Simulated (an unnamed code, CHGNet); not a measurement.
## LaBr3 (P6₃/m, No. 176): equilibrium lattice constant a by level of theory

No measured value is used here.

```
level (code)            value (Å)
----------------------  ---------
CHGNet 0.3.0                8.097
LDA (unnamed code)                7.794
BLYP (unnamed code)               8.497
PBE (unnamed code)                8.146
PBEsol+SOC (unnamed code)           [?]
PBE-D3(BJ) (unnamed code)           [?]
PBE-D4 (unnamed code)               [?]
PBEsol-D3(BJ) (unnamed code)      7.733
rVV10 (unnamed code)                [?]
r²SCAN (unnamed code)             8.073
r²SCAN-D4 (unnamed code)          8.005
HSE06 (unnamed code)              8.071
```

Problem. Fill in the missing entries.

Solution. 
- PBEsol+SOC (unnamed code), value (Å): 7.925
- PBE-D3(BJ) (unnamed code), value (Å): 7.936
- PBE-D4 (unnamed code), value (Å): 7.951
- rVV10 (unnamed code), value (Å): 8.012

BLYP: the cell's volume (not a itself) is over a tenth larger than the published one, in the same P6₃/m structure: the level's own overestimate. Cutoffs and k meshes differ between the levels. The unnamed code's density-functional and Hartree–Fock values are scalar-relativistic unless marked +SOC, with PAW data made under PBE.

Machine-learned potentials (CHGNet 0.3.0) are trained on DFT data: a solid inside that data is no test of them.
